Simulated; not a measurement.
The starting structures come from a database of crystals and need not be the phases stable at ambient conditions.

# Evanescent states of Cs2HfI6 (Fm-3m, not sure to be the ambient phase, 9 atoms a cell, 45.6 Å³ an atom) along the normal of (110)

Computed with PBEsol (plane waves, PAW).

No gap correction and no spin-orbit coupling.

Energies count from the valence-band top; κ is the least over a 4×4 mesh across the current.

| E (eV) | κ (1/Å) | where |
|---|---|---|
| 0.06 | 0.093 | Γ |
| 0.17 | 0.155 | Γ |
| 0.28 | 0.172 | Γ |
| 0.39 | 0.184 | Γ |
| 0.49 | ? | Γ |
| 0.60 | ? | Γ |
| 0.71 | ? | Γ |
| 0.82 | ? | Γ |
| 0.94 | ? | Γ |
| 1.04 | ? | Γ |
| 1.16 | ? | Γ |
| 1.26 | ? | Γ |
| 1.38 | ? | Γ |
| 1.49 | ? | Γ |
| 1.59 | ? | Γ |
| 1.71 | 0.201 | Γ |
| 1.81 | 0.188 | Γ |
| 1.93 | 0.162 | Γ |
| 2.04 | 0.115 | Γ |

Task: Some entries are withheld; supply them.

Result: 
- 0.49, κ (1/Å): 0.194
- 0.60, κ (1/Å): 0.202
- 0.71, κ (1/Å): 0.208
- 0.82, κ (1/Å): 0.213
- 0.94, κ (1/Å): 0.217
- 1.04, κ (1/Å): 0.219
- 1.16, κ (1/Å): 0.220
- 1.26, κ (1/Å): 0.220
- 1.38, κ (1/Å): 0.218
- 1.49, κ (1/Å): 0.215
- 1.59, κ (1/Å): 0.209
